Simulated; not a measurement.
## Carrier properties of KNbO3 under load (space group P4/mmm)

Data:

```
CELL_PARAMETERS angstrom
      3.98328     0.00000     0.00000
      0.00000     3.98328     0.00000
      0.00000     0.00000     4.00720
ATOMIC_POSITIONS crystal
  K  0.00000 0.00000 0.00000
  Nb 0.50000 0.50000 0.50000
  O  0.00000 0.50000 0.50000
  O  0.50000 0.00000 0.50000
  O  0.50000 0.50000 0.00000
```

Method: PBEsol with spin-orbit coupling, rigid bands (plane waves, PAW). Condition of this run: uniaxial stress zz = -2 GPa (compression positive) (the target of the relaxation). Cell: cell and atoms relaxed with PBEsol, then loaded as said.

| Property | Value |
|---|---|
| band gap | 1.48 eV |
| electron conductivity mass (300 K, dilute) | 0.46 (x), 0.46 (y), 0.44 (z) mₑ |
| hole conductivity mass (300 K, dilute) | 2.1 (x), 2.1 (y), 1.79 (z) mₑ |
| effective density of states N_c (300 K) | 2.6e19 cm⁻³ |
| effective density of states N_v (300 K) | 3.8e20 cm⁻³ |
| density-of-states mass, electrons | 1.02 mₑ |
| density-of-states mass, holes | 6.1 mₑ |
| Seebeck coefficient, n-type 1e19 cm⁻³, 300 K | -349 μV/K |
| best n-type power factor at 300 K for τ = 10 fs (best axis; densities from 1e16 to 1e21 cm⁻³ tried, whether or not they can be reached) | 26 μW/(cm·K²) at 3e20 cm⁻³ |
| Seebeck coefficient, p-type 1e19 cm⁻³, 300 K | 553 μV/K |

Rigid bands; masses and Seebeck coefficients take one relaxation time τ for all states and one kind of carrier; polarons and phonon drag are left out.
